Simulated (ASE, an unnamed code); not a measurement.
composition NaLi3Cl4, cell Na8Li24Cl32, first heated far above this temperature, then brought to it, at a temperature that wasn't checked against the liquidus, so perhaps supercooled [in the CHGNet run: it was liquid; mean temperature 764 K (target 750 K); density 1.47 g/cm³, volume +5 % from the start cell's], 750 K. 6 frames were taken from MD with the machine-learned potential CHGNet 0.3.0 run with ASE and computed both with PBE (unnamed code) and with the machine-learned potential CHGNet 0.3.0.

plane-wave cutoff: 420 eV
k-points: Γ only
Fermi-Dirac width: 0.065 eV
spin: not polarised; no spin-orbit coupling

The cell was prepared with CHGNet: 80 FIRE steps from the random lattice; melt: 800 steps of 1.5 fs, 1411 K, NVT (Langevin); cool: 300 steps of 1.5 fs, 1411 to 954 K, NVT (Langevin); cool: 400 steps of 1.5 fs, 954 to 750 K, Langevin with a Berendsen-type barostat every 10 steps; settle: 800 steps of 1.5 fs, 750 K, Langevin with a Berendsen-type barostat every 10 steps; hold: 300 steps, 750 K, NVT (Langevin) at the mean cell. The atoms began on random sites, so units and networks may differ from a laboratory melt's. Nuclei are classical, so zero-point motion is missing. On the run's last frame a denser k-mesh moved the forces by 0.002 eV/Å rms, the static pressure by -0.01 GPa and the free energy by -1 meV/atom. This tests the k-points only, not the plane-wave cutoff, which can also shift the pressure.

Question: Estimate the errors of the potential against DFT for these frames.

Answer: 
The rms force component in DFT comes out as 0.42 eV/Å and the rms force difference, CHGNet less DFT is 0.108 eV/Å. The relative force difference comes out as 26 % and the slope of CHGNet against DFT forces is 0.85. The rms difference of relative energies is 4.6 meV/atom, the spread of DFT energies over the frames comes out as 8.9 meV/atom and the static pressure, CHGNet less DFT is -0.03 GPa. The force difference by element is Cl 0.118, Li 0.102, Na 0.081 eV/Å.
Forces are off by 26 % of their rms size. The potential was trained on another code's PBE and PBE+U relaxation paths of database crystals (MPtrj), so part of the difference may come from settings. The k-mesh explains almost none of the force difference: a denser one moves the DFT forces of one frame by 0.002 eV/Å rms. It moves that frame's pressure by -0.01 GPa, which isn't small beside the pressure difference of -0.03 GPa.
